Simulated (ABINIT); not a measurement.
Worked example: self-consistent single point of NaBr (Fm-3m, 2 atoms in the cell) in ABINIT.

Computed with PBE, PAW (JTH v2.0 PBE PAW) (plane waves; ABINIT).

```
NaBr
1.0
    0.00000     2.95325     2.95325
    2.95325     0.00000     2.95325
    2.95325     2.95325     0.00000
Na Br
1 1
Direct
  0.00000   0.00000   0.00000
  0.50000   0.50000   0.50000
```

Reference input (self-consistent single point, DFT, PBE, plane waves, PAW (JTH v2.0 PBE PAW)): pseudos = [Na.GGA_PBE-JTH.xml, Br.GGA_PBE-JTH.xml]; ecut = 30 Ha; pawecutdg = 60 Ha; pawxcdev = 0; ixc = 11; occopt = 1; ngkpt = 10 10 10; nshiftk = 1; shiftk = 0 0 0; potentials = JTH v2.0 PBE PAW; nband = 10; kptopt = 1. This run's input differs from it in these lines:

```diff
@@ -26,3 +26,3 @@
 nstep 60
-tolvrs 1.0e-10
+toldfe 0.0037
 diemac 4
```

Output (repeated stretches shortened):

```
--- !BeginCycle
solver: {iscf: 17, nstep: 60, nline: 4, wfoptalg: 10, }
tolerances: {toldfe: 3.70E-03, }
...

     iter   Etot(hartree)      deltaE(h)  residm     nres2
 ETOT  1  -61.593549760842    -6.159E+01 8.820E-01 3.285E+00
 ETOT  2  -61.828374539490    -2.348E-01 9.521E-03 1.897E+00
 ETOT  3  -61.827405757516     9.688E-04 1.078E-03 4.244E-01
 ETOT  4  -61.827455244836    -4.949E-05 5.566E-04 1.577E-02
 At SCF step    4, etot is converged :
  for the second time, diff in etot=  4.949E-05 < toldfe=  3.700E-03

 Cartesian components of stress tensor (hartree/bohr^3)
  sigma(1 1)= -4.08510076E-05  sigma(3 2)=  0.00000000E+00
  sigma(2 2)= -4.08510076E-05  sigma(3 1)=  0.00000000E+00
  sigma(3 3)= -4.08510076E-05  sigma(2 1)=  0.00000000E+00

 ----iterations are completed or convergence reached----

 reduced coordinates (array xred) for    2 atoms
       0.000000000000      0.000000000000      0.000000000000
       0.500000000000      0.500000000000      0.500000000000
 cartesian forces (eV/Angstrom) at end:
    1     -0.00000000000000    -0.00000000000000    -0.00000000000000
    2     -0.00000000000000    -0.00000000000000    -0.00000000000000
 frms,max,avg= 0.0000000E+00 0.0000000E+00   0.000E+00  0.000E+00  0.000E+00 e/A
   [... lines left out ...]
 Fermi (or HOMO) energy (hartree) =  -0.07616   Average Vxc (hartree)=  -0.29992
   [... lines left out ...]
local_psp           : -4.36241012211207E+01
total_energy        : -6.18186368216175E+01
total_energy_eV     : -1.68217065625496E+03
...

-Cartesian components of stress tensor (GPa)         [Pressure=  1.2019E+00 GPa]
- sigma(1 1)= -1.20187794E+00  sigma(3 2)=  0.00000000E+00
- sigma(2 2)= -1.20187794E+00  sigma(3 1)=  0.00000000E+00
- sigma(3 3)= -1.20187794E+00  sigma(2 1)=  0.00000000E+00

 Calculation completed.
```

The run converged in 4 iterations. Against the reference run the free energy hardly moves (within 1 meV/atom), the pressure goes from 1.38 to 1.20 GPa and the gap on the mesh goes from 4.248 to 4.223 eV.

The starting cell comes from a database of computed structures (which also holds hypothetical and non-ambient phases and stackings), without a prior relaxation at this level. Its lattice was rescaled by a random factor within 2.5 % of one.
